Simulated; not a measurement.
**Li2S: stress against strain**

Li2S (antifluorite, Fm-3m, 15.479 Å³/atom at rest) under an equal strain ε in the (111) plane with the normal axis free, as in a coherent film. PBE in a plane-wave DFT program (PAW, default set), 420 eV, 10×10×10 Γ-centred mesh, Fermi-Dirac smearing 0.05 eV; ions are relaxed within the symmetry of each cell. Stress is positive for a compressed cell.

Here s stands for strain and y for stress xx.

```
strain (%)  stress xx (GPa)
----------  ---------------
-2.50                     ?
-1.25                  1.26
-0.83                  0.82
-0.42                  0.41
0.00                   0.00
0.42                  -0.39
0.83                  -0.76
1.25                  -1.13
```

Problem. Fit y against s with a straight line, and predict the withheld value at s = -2.50.

Solution. Means: s 0, y 0.030. About the means, the sum of products is -4.6349 and the sum of squares of s is 4.8556; the slope is their ratio. Least squares gives y = 0.030 - 0.9545·s. Residuals (row less fit): 0.037, -0.002, -0.021, -0.030, -0.019, 0.002, 0.033; standard error 0.029 (degrees of freedom: 5). The slope gives the biaxial elastic modulus of this plane = 95 ± 1.3 GPa. At the withheld row, y = 0.030 - 0.9545 × (-2.50) = 2.416 GPa. The calculation gives 2.66 GPa, 0.244 GPa above the prediction (6.4 % of the range of y with this row included). The row lies outside the fitted rows, so this is an extrapolation. From the scatter of the fitted rows alone, a prediction at this place has a standard error of 0.045 GPa, so the miss is 5.4 times that.

One order more, fitted to all 13 runs of the series, follows each within 0.01, so the miss is the next term of a smooth law. Rows are the converged runs of the series near zero and its far end; series whose fitted rows scatter by over a few per cent of the range, as at a crossing or softening among them, aren't shown in this form. Most that stay on the fit to the last digits aren't either.
